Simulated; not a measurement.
A set of cells, compared by their band gap.

Cell A: a sheet of composition SiC, 2 atoms, hexagonal cell of 3.09 Å (8.3 Å²), symmetry P-6m2, 0.0 Å thick under 16 Å of vacuum, in-plane vectors relaxed; planes from bottom to top: SiC, all atoms in one plane; a model cell; spin state with PBE: run without spin, k-point mesh 12×12×1.
```xyz
2
Lattice="3.0912 0.0000 0.0000 -1.5456 2.6771 0.0000 0.0000 0.0000 16.0000" Properties=species:S:1:pos:R:3 pbc="T T T"
Si     0.0000     1.7847     8.0000
C      1.5456     0.8924     8.0000
```

Cell B: a sheet of composition Si2C2, 4 atoms, hexagonal cell of 3.14 Å (8.6 Å²), symmetry P-3m1, 2.3 Å thick under 17 Å of vacuum, in-plane vectors relaxed; planes from bottom to top: SiC × 2; a model cell; spin state with PBE: run without spin, k-point mesh 12×12×1.
```
CELL_PARAMETERS angstrom
      3.14462     0.00000     0.00000
     -1.57231     2.72332     0.00000
      0.00000     0.00000    19.50000
ATOMIC_POSITIONS crystal
  Si 0.33333 0.66667 0.44823
  C  0.66667 0.33333 0.44012
  C  0.33333 0.66667 0.55988
  Si 0.66667 0.33333 0.55177
```

Computed with an electronic-structure code (plane waves, PAW), the program's default PAW set, cutoff 420 eV, 500 eV for r2SCAN. The structures are at rest with PBE+D3(BJ); other levels are single points on them. Neutral cells; Fermi-Dirac smearing of at most 0.05 eV in the solids, energies taken to zero width. The lattices are those relaxed with PBE+D3(BJ), so at other levels the solids can be strained, which adds to the spread. A dispersion term ran beside these levels; it doesn't touch the electrons. Gaps are highest filled to lowest empty Kohn-Sham level on the run's k-point mesh, states of defects and surfaces included; edges off the mesh make the true gap smaller, and under 0.08 eV counts as none.

Task: Give the band gap (eV) at the level PBE, cell by cell.

Result: 
| system | PBE |
|---|---|
| A | 2.55 |
| B | 1.85 |

With PBE the value of A exceeds that of B by 0.7 eV.

Task: And at the other levels?

Result: 
```json
[
 {"cell": "A", "r2SCAN": "2.84"},
 {"cell": "B", "r2SCAN": "2.22"}
]
```

With r2SCAN the value of A exceeds that of B by 0.62 eV.

The program is a first-principles code.
